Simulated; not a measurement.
The reference is TiS2 in the CdI2 type structure (space group P-3m1, No. 164; a = 3.361 Å, c = 5.522 Å; layered, stacked along the Cartesian z axis).

(Cell as relaxed with PBE-D3(BJ).)

Levels (PAW): PBE-D3(BJ) (420 eV, no spin-orbit coupling); r2SCAN+rVV10 (500 eV, no spin-orbit coupling).

Each level relaxes its own structure.

```csv
base,PBE-D3(BJ),r2SCAN+rVV10
volume per atom,18.00 Å³,19.27 Å³
lattice parameter a,3.361 Å,3.410 Å
band gap,zero,0.13 eV
```

Perturbation: every S is replaced by Te, then cell and atoms are relaxed.

```tsv
quantity	PBE-D3(BJ)	r2SCAN+rVV10
volume per atom	25.19 Å³	?
c/a ratio	1.727	?
```

### Question
Given the PBE-D3(BJ) results, estimate those of r2SCAN+rVV10.

### Answer

- volume per atom, r2SCAN+rVV10: 27.29 Å³
- c/a ratio, r2SCAN+rVV10: 1.745

PBE-D3(BJ)'s volume per atom lies 2.094 Å³ below r2SCAN+rVV10's (7.7 %); PBE-D3(BJ)'s c/a ratio lies 0.018 below r2SCAN+rVV10's. Neither level is exact; r2SCAN+rVV10 is the comparison here, not a measurement.

Stability against distortions was not tested. The final runs are not spin-polarised. A zero or small gap of TiS2 can be the functional's error rather than a property of the material.
